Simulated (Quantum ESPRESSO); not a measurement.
Quantum ESPRESSO 7.5, DFT, PBE, plane waves, PseudoDojo 0.5 standard norm-conserving PBE (local tails restored to the Coulomb form): MoS2 sheet, 1x1, atoms displaced, 3 atoms. Basis and mesh were picked for this test and aren't claimed converged.

```
Item                                                     Result
----------------------------  ---------------------------------
cell                          3.16, 3.16, 13.13 Å; 90, 90, 120°
distance to the nearest atom                     2.36 to 2.43 Å
task                                                        scf
k mesh                                                    9×9×1
ecutwfc                                                   80 Ry
ecutrho                                                  320 Ry
occupations                                               fixed
conv_thr                                               3e-09 Ry
tprnfor                                                    true
tstress                                                   false
k-point pools (-nk)                                           8
diagonalization                                 david (default)
k-points computed                                            41
bands                                                        13
electrons                                                    26
G-vectors of the density                                  73845
FFT grid                                              36×36×144
```

One run each.

All on 8 ranks. Base settings, kept where nothing else is said: mixing_mode = plain (default), mixing_beta = 0.7 (default), mixing_ndim = 8 (default). The settings tried:
- mixing_mode = TF, mixing_beta = 0.1
- mixing_ndim = 2
- mixing_mode = local-TF, mixing_beta = 0.2
- mixing_mode = TF, mixing_beta = 0.2
- mixing_mode = TF, mixing_beta = 1
- mixing_ndim = 4
- mixing_beta = 0.2
- mixing_beta = 0.4
- the base settings
- mixing_beta = 1
- mixing_mode = local-TF, mixing_beta = 0.4
- mixing_beta = 0.1
- mixing_ndim = 16
- mixing_mode = local-TF, mixing_beta = 0.1
- mixing_mode = local-TF
- mixing_mode = TF
- mixing_mode = TF, mixing_beta = 0.4

Q: Predict which of these converge in the fewest SCF iterations.

A: Fewest SCF iterations, with those close behind: mixing_ndim = 16 (16); the base settings (17); mixing_mode = local-TF (18); mixing_ndim = 4 (19). Most among those that reach the base run's result: mixing_mode = TF, mixing_beta = 0.1 (69); mixing_mode = TF, mixing_beta = 0.2 (63). All converged.

| setting | SCF iterations | end |
|---|---|---|
| mixing_ndim = 16 | 16 | converged |
| the base settings | 17 | converged |
| mixing_mode = local-TF | 18 | converged |
| mixing_ndim = 4 | 19 | converged |
| mixing_mode = local-TF, mixing_beta = 0.4 | 20 | converged |
| mixing_ndim = 2 | 20 | converged |
| mixing_beta = 0.4 | 21 | converged |
| mixing_beta = 0.1 | 22 | converged |
| mixing_beta = 1 | 22 | converged |
| mixing_beta = 0.2 | 23 | converged |
| mixing_mode = TF, mixing_beta = 1 | 23 | converged |
| mixing_mode = TF | 26 | converged |
| mixing_mode = TF, mixing_beta = 0.4 | 32 | converged |
| mixing_mode = local-TF, mixing_beta = 0.1 | 35 | converged |
| mixing_mode = local-TF, mixing_beta = 0.2 | 36 | converged |
| mixing_mode = TF, mixing_beta = 0.2 | 63 | converged |
| mixing_mode = TF, mixing_beta = 0.1 | 69 | converged |
